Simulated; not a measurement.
Starting geometry of a relaxation of a model of amorphous Si₃₀N₄₄Ti₃, as a machine-learned potential (CHGNet) left it. It is a model cell: composition and starting density were chosen by hand, and all elements were melted together.

```
Ti3N44Si30
1.0
    9.55219     0.00000     0.00000
    0.00000     9.55219     0.00000
    0.00000     0.00000     9.55219
Si N Ti
30 44 3
Direct
  0.77185   0.99110   0.74604
  0.79158   0.47879   0.50392
  0.02889   0.62539   0.02999
  0.83722   0.31730   0.76389
  0.53891   0.83055   0.61357
  0.08297   0.88932   0.65427
  0.59182   0.96822   0.35459
  0.39410   0.36532   0.77292
  0.11913   0.17634   0.80384
  0.16618   0.37563   0.13849
  0.74821   0.60772   0.21044
  0.90771   0.22520   0.05284
  0.63800   0.79146   0.95501
  0.47167   0.79565   0.13420
  0.62770   0.35890   0.99932
  0.63624   0.06142   0.06000
  0.31991   0.56642   0.33275
  0.91121   0.75154   0.84930
  0.34952   0.16488   0.00444
  0.05750   0.35091   0.36399
  0.62983   0.56571   0.76589
  0.34034   0.81241   0.39434
  0.61871   0.21995   0.56408
  0.31167   0.64757   0.65772
  0.09091   0.96652   0.02967
  0.81601   0.80838   0.48290
  0.34210   0.88303   0.84355
  0.58584   0.37931   0.30967
  0.11138   0.47006   0.82224
  0.88512   0.01847   0.25264
  0.77421   0.92827   0.35261
  0.53140   0.96943   0.18118
  0.49890   0.66059   0.67264
  0.75518   0.46178   0.68003
  0.73545   0.68688   0.85516
  0.27848   0.97312   0.42021
  0.69708   0.33721   0.44189
  0.27944   0.23692   0.15146
  0.00231   0.30480   0.18827
  0.99795   0.80100   0.50456
  0.43977   0.95488   0.70436
  0.54274   0.10443   0.45283
  0.15526   0.49168   0.00510
  0.45616   0.78739   0.95259
  0.53271   0.20061   0.01217
  0.33935   0.72549   0.23244
  0.78870   0.11972   0.14431
  0.93160   0.90204   0.75650
  0.26575   0.66629   0.47961
  0.98914   0.59570   0.84541
  0.15662   0.05459   0.67625
  0.64241   0.72538   0.12751
  0.96496   0.46160   0.46706
  0.51449   0.82460   0.43508
  0.92646   0.61381   0.18000
  0.53327   0.44964   0.87181
  0.76626   0.63771   0.40620
  0.28189   0.25005   0.86087
  0.27085   0.99243   0.97726
  0.79693   0.31973   0.94157
  0.05205   0.99199   0.20859
  0.46280   0.26843   0.64039
  0.01789   0.80459   0.99785
  0.15416   0.22385   0.43574
  0.67096   0.43962   0.16327
  0.44731   0.46133   0.35020
  0.26638   0.49040   0.72753
  0.02028   0.32352   0.75953
  0.21988   0.78507   0.73861
  0.16844   0.48153   0.28774
  0.02188   0.11989   0.95403
  0.71180   0.87351   0.61906
  0.75528   0.16682   0.68658
  0.69510   0.96240   0.91719
  0.02169   0.63329   0.37407
  0.34846   0.09636   0.57763
  0.20353   0.10758   0.29863
```

These are PBE, scalar-relativistic without spin-orbit coupling (plane waves to 420 eV, PAW) values and carry that method's errors. Sampling: the zone centre alone; Fermi-Dirac width 0.02 eV; no spin polarisation. The cell may change its shape at fixed volume.

Bonds are counted up to Si-Si 2.60 Å, Si-N 2.04 Å, Si-Ti 2.78 Å, N-N 1.70 Å, N-Ti 2.54 Å, Ti-Ti 3.12 Å. Two cations that share two anions don't count as bonded, nor two that share one unless they lie closer than Si-Si 2.38 Å, Si-Ti 2.71 Å, Ti-Ti 3.04 Å.

Task: What does the relaxation do?

Result: The energy falls by 14 meV/atom in 10 steps, and the largest force component goes from 0.89 to 0.010 eV/Å. The calculation finished and met its thresholds. Stress components of up to 0.3 GPa stay. Mean coordination at one set of cut-offs (metal atoms count anions alone where O, N, F or Cl are present): Si 3.93 to 3.93, N 3.00 to 3.02, Ti 4.67 to 5.00. A later run seeded with moments lost them.

Task: Which 12 atoms move most, and how (Å, apart from the cell's own change and a common shift)?

Result: 
```json
[
 {"atom": "Si30", "dx": "-0.03", "dy": "-0.14", "dz": "-0.10"},
 {"atom": "N66", "dx": "0.03", "dy": "0.01", "dz": "0.17"},
 {"atom": "Si28", "dx": "0.03", "dy": "0.10", "dz": "0.03"},
 {"atom": "N53", "dx": "0.08", "dy": "0.02", "dz": "0.05"},
 {"atom": "N57", "dx": "0.09", "dy": "-0.01", "dz": "-0.01"},
 {"atom": "N55", "dx": "0.07", "dy": "0.05", "dz": "0.03"},
 {"atom": "N61", "dx": "0.00", "dy": "-0.07", "dz": "-0.03"},
 {"atom": "Si18", "dx": "0.06", "dy": "-0.01", "dz": "-0.04"},
 {"atom": "Si22", "dx": "-0.05", "dy": "0.04", "dz": "-0.04"},
 {"atom": "N47", "dx": "0.00", "dy": "-0.07", "dz": "-0.01"},
 {"atom": "N48", "dx": "0.05", "dy": "0.03", "dz": "0.04"},
 {"atom": "N37", "dx": "0.05", "dy": "-0.03", "dz": "-0.03"}
]
```
